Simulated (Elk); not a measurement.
Input and output of a self-consistent single point for Gd (P-3m1, 2 atoms in the cell) (Elk).

Method: PBE, all-electron FP-LAPW, Elk's shipped species files, APW+lo basis with extra local orbitals (Elk).

```xyz
2
Lattice="1.8204 -3.1531 0.0000 1.8204 3.1531 0.0000 0.0000 0.0000 5.7973" Properties=species:S:1:pos:R:3 pbc="T T T"
Gd     1.8204     1.0510     1.4993
Gd     1.8204    -1.0510     4.3480
```
Moments meant for the start (each program seeds them in its own way; μB, in the order of the atoms Gd Gd): 7.0 7.0.

Reference input (self-consistent single point, DFT, PBE, all-electron FP-LAPW, Elk's shipped species files, APW+lo basis with extra local orbitals): xctype = 20; spinpol = true; rgkmax = 7.5; swidth = 0.00367493 Ha; ngridk = 4 4 2; reducebf = 0.7; gmaxvr = 16 1/bohr; nxlo = 2; lorbcnd = true; lmaxi = 2; nempty = 10 per atom; maxscl = 100. This run's input differs from it in these lines:

```diff
@@ -13,3 +13,3 @@
 rgkmax
-  7.5
+  5.03
```

Output (repeated stretches shortened):

```
│ Self-consistent loop started │
│ Loop number : 1 │
 total energy                :     -22602.9167878
 total moment                :    14.10542030
│ Loop number : 2 │
 total energy                :     -22597.6836658
 total moment                :    14.24059533
RMS change in Kohn-Sham potential (target) :    2.940878379     (  0.1000000000E-05)
Absolute change in total energy (target)   :    5.233121933     (  0.1000000000E-03)
│ Loop number : 3 │
 total energy                :     -22639.7666660
 total moment                :    13.18857821
RMS change in Kohn-Sham potential (target) :    2.918725261     (  0.1000000000E-05)
   [... lines left out ...]
│ Loop number : 98 │
 total energy                :     -22567.3931752
 total moment                :    15.39237604
RMS change in Kohn-Sham potential (target) :   0.5033376880E-01 (  0.1000000000E-05)
Absolute change in total energy (target)   :    3.810118419     (  0.1000000000E-03)
│ Loop number : 99 │
 total energy                :     -22563.9613159
 total moment                :    15.38916304
RMS change in Kohn-Sham potential (target) :   0.2222612228E-01 (  0.1000000000E-05)
Absolute change in total energy (target)   :    2.479329694     (  0.1000000000E-03)
│ Loop number : 100 │
Reached self-consistent loops maximum

Energies :
 Fermi                       :     0.210875720246
 xc effective B-field        :     -1.32017353160
 external B-field            :      0.00000000000
 total energy                :     -22546.8781141
 (external B-field energy excluded from total)

Density of states at Fermi energy :    117.6364191
 (states/Hartree/unit cell)

   [... lines left out ...]
Estimated indirect band gap :   0.3769378611E-02
   [... lines left out ...]
Estimated direct band gap   :   0.9878090422E-02
 at k-point      6

Charges :
 core                        :    92.00000000
 valence                     :    36.00000000
 interstitial                :    4.238054442
 muffin-tins (core leakage)
  species :    1 (Gd)
   atom    1                 :    61.88097278     (  0.1045328255E-04)
   atom    2                 :    61.88097278     (  0.1045328255E-04)
 total in muffin-tins        :    123.7619456
 total calculated charge     :    128.0011603
 total charge                :    128.0000000
 error                       :   0.1160311044E-02

Moments :
 interstitial                :    1.018853749
 muffin-tins
  species :    1 (Gd)
   atom    1                 :    7.132266427
   atom    2                 :    7.132266427
 total in muffin-tins        :    14.26453285
 total moment                :    15.28338660

│ Self-consistent loop stopped │
```

The run ended unconverged after 100 iterations, with the total energy still jumping by several hartrees per loop, so its last values are not results. Gd is a metal: the small "band gaps" in the output are spacings between levels on the coarse k-mesh. 

The starting cell has typed, rounded lattice constants, without a prior relaxation at this level. Its lattice was rescaled by up to half a per cent. One atom was moved a little off its site on purpose. Spin-orbit coupling is off. Values depend on the basis (sphere radii, cutoffs, local orbitals), which need not be converged.

Cost on one core of a shared machine: roughly 50 s.
